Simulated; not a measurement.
Base system: GaP in the zinc blende structure (space group F-43m, No. 216; a = 5.5060 Å). Axes: x, y, z lie along the cube axes.

Level of theory: DFT with PBE, PAW potentials and a 420 eV plane-wave cutoff, no spin-orbit coupling.

For the base:

| Property | Result |
|---|---|
| Pressure | 0.1 kbar |
| Shortest interatomic distance | 2.384 Å |
| Valley order | Γ 1.58 eV; L along ⟨111⟩ 1.58 eV; a point along ⟨100⟩, about 1.0 Å⁻¹ from Γ 1.64 eV |

Modification: the cell is stretched by 1.00 % along z with no lateral relaxation, atoms relaxed at fixed cell.

Problem. How does this affect the energy relative to the base?

Solution. The energy goes up by 0.8 meV/atom.

Problem. What happens to the pressure?

Solution. The pressure (mean of the normal stresses, compression positive) falls by 7.5 kbar (0.1 kbar → -7.4 kbar).

Problem. Estimate the effect on the shortest interatomic distance.

Solution. The shortest interatomic distance rises by 0.008 Å, from 2.384 Å to 2.392 Å.

Problem. What happens to the valley order?

Solution. The valley order (the lowest conduction-band minima on the path, energy above the VBM, named in the base's zone) changes from Γ 1.58 eV; L along ⟨111⟩ 1.58 eV; a point along ⟨100⟩, about 1.0 Å⁻¹ from Γ 1.64 eV to Γ 1.48 eV; L along [111] 1.53 eV; a point along [010], about 1.0 Å⁻¹ from Γ 1.61 eV; a point along [001], about 1.0 Å⁻¹ from Γ 1.70 eV.

The cells carry an imposed strain or load. No phonon test of stability was made.
